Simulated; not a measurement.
A run: Si with a change (biaxial strain −2.50 %, plane normal [001], relaxed out of plane); PBE/PAW, no spin-orbit coupling.

Input:

Input:
```yaml
crystal:
  lattice:
    - [3.7713901925, 0, 0]
    - [0, 3.7713901925, 0]
    - [1.8856950962, -1.8856950962, 2.7693438711]
  atoms:
    - { symbol: Si, position: [0, 0, 0] }
    - { symbol: Si, position: [0.75, 0.75, 0.5] }
basis: { ecutwfc: 420, ecutrho_ratio: 4, xc_grid: 2, fft_grid_basis: typed }
kpoints: { mp_grid: { grid: [10, 10, 10] } }
hamiltonian:
  xc: pbe
  dispersion: none
  pseudopotentials: { kind: paw }
scf: { occupations: { method: fermi_dirac, width: 0.05 } }
relax: { f_tol: 0.005, max_steps: 50, cell: { stress_tol: 0.01, fix: [a, b, gamma] } }
output: { forces: true, stress: true }
checkpoint: { write: state.ck, write_every: 1000 }
```

Output (explanatory and most iteration lines left out):

```
Relaxation: its limit of steps is 50 (relax.max_steps)
Pseudopotential: Si, paw, valence charge 4
Crystal: 2 atoms, lattice volume = 39.389 Å³
Basis set: ecut = 420 eV, 765 PW (Γ), exchange–correlation on 54×54×54 points (8 copies of the dense FFT grid, shifted against one another)
Bands: 8, of which v1, the nominal top of the filled ones, is band 4 counted from 1 (3 counted from 0)
Symmetry: 16 space group operations
Space group: I41/amd (ITA 141), of the structure as read, at distance tolerance 3.4e-5 Å
k-points: 102 of 1000
Functional: x = pbe(κ = 0.804, μ = 0.2195149727645171), c = pbe(β = 0.06672455060314922)
SCF iter   1: F=—  HF=-1271.590512 eV  |F-HF|=—  |Δ(HF+E_count)|=         —  Δρ=1.02e-3  dr2=2.06e-4  ethr=1.77e-3  ⟨swp⟩=6.0  Hψ=7290  notcnv=0
SCF iter   2: F=—  HF=-1271.590862 eV  |F-HF|=—  |Δ(HF+E_count)|=   3.50e-4  Δρ=4.43e-4  dr2=3.94e-5  ethr=2.57e-6  ⟨swp⟩=2.2  Hψ=2049  notcnv=0
SCF 1 converged in 6 iterations: F = -1271.590908 eV  dr2 = 1.84e-12
relax step   1: F+E_penalty+E_count = -1271.59090766 eV  Δ(F+E_penalty+E_count) = +0.000e0 eV  max|allowed force component| = 1.318e-16 eV/Å  Δτ_max = 0.0000 Å  P = +3.629 GPa  Ω = 39.389 Å³  fix = [a, b, gamma]  reactions: a +4.918, b +4.918 GPa  (6 SCF iters, dr2 threshold 1.00e-7 eV, accepted)
[... steps on the carried basis left out ...]
relax step   3: F+E_penalty+E_count = -1271.59163433 eV  Δ(F+E_penalty+E_count) = -2.577e-6 eV  max|allowed force component| = 9.714e-17 eV/Å  Δτ_max = 0.0000 Å  P = +3.009 GPa  Ω = 39.621 Å³  energy of the carried Pulay correction = -3.400e-5 eV  fix = [a, b, gamma]  reactions: a +4.512, b +4.512 GPa  (3 SCF iters, dr2 threshold 1.89e-8 eV, accepted)
Crystal: 2 atoms, lattice volume = 39.621 Å³
SCF iter   1: F=—  HF=-1271.591670 eV  |F-HF|=—  |Δ(HF+E_count)|=         —  Δρ=6.32e-6  dr2=2.42e-9  ethr=9.17e-8  ⟨swp⟩=3.0  Hψ=9708  notcnv=0
SCF iter   2: F=—  HF=-1271.591669 eV  |F-HF|=—  |Δ(HF+E_count)|=   8.90e-7  Δρ=3.26e-6  dr2=6.91e-10  ethr=3.02e-11  ⟨swp⟩=2.2  Hψ=1263  notcnv=0
SCF 4 converged in 5 iterations: F = -1271.591669 eV  dr2 = 7.37e-14
SCF converged after 5 iterations
Free energy (F): -1271.591669 eV
Internal energy: -1271.591551 eV  (E = F + TS)
E sigma→0 (E₀):  -1271.591610 eV
Entropy (-TS):   -0.000118 eV (-0.059 meV/atom)
Fermi energy:    6.601073 eV
--- Forces (eV/Å), atoms counted from 1 ---
  atom   1  Si     0.00000000     0.00000000     0.00000000
  atom   2  Si    -0.00000000    -0.00000000    -0.00000000
--- Stress (GPa, compression-positive) ---
        4.513146       0.000000       0.000000
        0.000000       4.513146      -0.000000
        0.000000      -0.000000       0.005053
  P = ⅓ Tr σ = 3.0104 GPa (30.104 kbar)
--- Relaxed structure (3 steps of the walk, 3 accepted, 1 SCFs on fresh bases) ---
  cell:  # Å, volume = 39.6214 Å³
    - [3.7713901925, 1.5366875421426058e-22, 3.404581996316652e-11]
    - [1.53670266218062e-22, 3.7713901925, -3.404581871711826e-11]
    - [1.8856950962248529, -1.8856950962248529, 2.7856499009309257]
  atoms:
    - { symbol: Si, position: [1.2305765058976193e-34, -2.0126043251030637e-35, -1.6951503525527355e-34] }
    - { symbol: Si, position: [0.75, 0.75, 0.49999999999999994] }
```

No phonon test of stability was made. The cell was made from Si in the diamond structure (space group Fd-3m, No. 227) by this change: biaxial strain −2.50 %, plane normal [001], relaxed out of plane.
